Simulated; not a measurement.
What isotropic strain −2.00 % does to PtS2

Consider PtS₂ in the CdI2 type structure (space group P-3m1, No. 164; a = 3.584 Å, c = 4.657 Å, as relaxed with the method below, which puts the layers clearly closer together than measured; layered, stacked along the Cartesian z axis).

The change: an isotropic linear strain of −2.00 %; the atoms relax in the strained cell.

Computed with PBE-D3(BJ)/PAW, no SOC. Settings: 15×15×10 k-points, 0.05 eV Fermi–Dirac smearing.

```json
[
 {"quantity": "volume per atom", "base": "17.26 Å³", "changed": "16.25 Å³", "shift": "-1.015 Å³"},
 {"quantity": "space group", "base": "P-3m1 (No. 164)", "changed": "P-3m1 (No. 164)", "shift": "–"},
 {"quantity": "shortest interatomic distance", "base": "2.395 Å", "changed": "2.374 Å", "shift": "-0.021 Å"},
 {"quantity": "energy relative to the base (free energy F)", "base": "0 meV/atom", "changed": "+17 meV/atom", "shift": "+17 meV/atom"},
 {"quantity": "pressure (mean of the normal stresses, compression positive)", "base": "0.0 GPa", "changed": "5.8 GPa", "shift": "+5.8 GPa"},
 {"quantity": "band gap", "base": "zero", "changed": "zero", "shift": "–"}
]
```

Final structure:

```
CELL_PARAMETERS angstrom
      3.51196     0.00000     0.00000
     -1.75598     3.04145     0.00000
      0.00000     0.00000     4.56366
ATOMIC_POSITIONS crystal
  Pt 0.00000 0.00000 0.00000
  S  0.66667 0.33333 0.27068
  S  0.33333 0.66667 0.72932
```

Cost of the whole job for the changed cell (relaxation, final SCF and bands): around 30 core-seconds (rough).

Spin-orbit coupling, missing from the scalar runs, can matter with Pt. Stability against distortions was not tested. All final runs are without spin polarisation. Bulk PtS2 is a semiconductor in experiment; the zero gap here belongs to this level of theory and its too short layer spacing.
